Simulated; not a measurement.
# Response to strain in Ti3Al

The parent structure is Ti$_{3}$Al (space group P6_3/mmc, No. 194; a = 5.755 Å, c = 4.655 Å). Axes: x lies along a and z along c of the hexagonal cell.

Strains are applied to the cell and any free atomic positions relax; under biaxial strain the out-of-plane vector relaxes too; under stress the whole cell relaxes.

Method: PBE, spin-orbit coupling left out, earlier PAW set.

Notes on the quantities. energy relative to the base: free energy F; pressure: mean of the normal stresses, compression positive.

| change | energy relative to the base | pressure | space group | shortest interatomic distance |
|---|---|---|---|---|
| base | 0 meV/atom | 0.0 GPa | P6_3/mmc (No. 194) | 282.4 pm |
| biaxial strain +0.48 %, plane normal [001], relaxed out of plane | +0.6 meV/atom | -0.7 GPa | P6_3/mmc (No. 194) | 283.8 pm |
| biaxial strain +0.71 %, plane normal [001], relaxed out of plane | +1.2 meV/atom | -1.1 GPa | P6_3/mmc (No. 194) | 284.1 pm |
| biaxial strain +2.13 %, plane normal [001], relaxed out of plane | +10 meV/atom | -3.0 GPa | P6_3/mmc (No. 194) | 283.8 pm |
| biaxial strain +2.51 %, plane normal [001], relaxed out of plane | +14 meV/atom | -3.4 GPa | P6_3/mmc (No. 194) | 283.7 pm |
| biaxial strain +3.09 %, plane normal [001], relaxed out of plane | +21 meV/atom | -4.0 GPa | P6_3/mmc (No. 194) | 283.5 pm |
| isotropic strain −2.87 % | +48 meV/atom | 11.8 GPa | P6_3/mmc (No. 194) | 274.2 pm |
| uniaxial strain ε_yy = −4.87 % | +26 meV/atom | 6.3 GPa | Cmcm (No. 63) | 274.2 pm |
| uniaxial stress, 8 GPa compression along z | +19 meV/atom | – | P6_3/mmc (No. 194) | 277.2 pm |

Beyond what the load breaks, stability against distortions was not tested. The final runs are not spin-polarised.
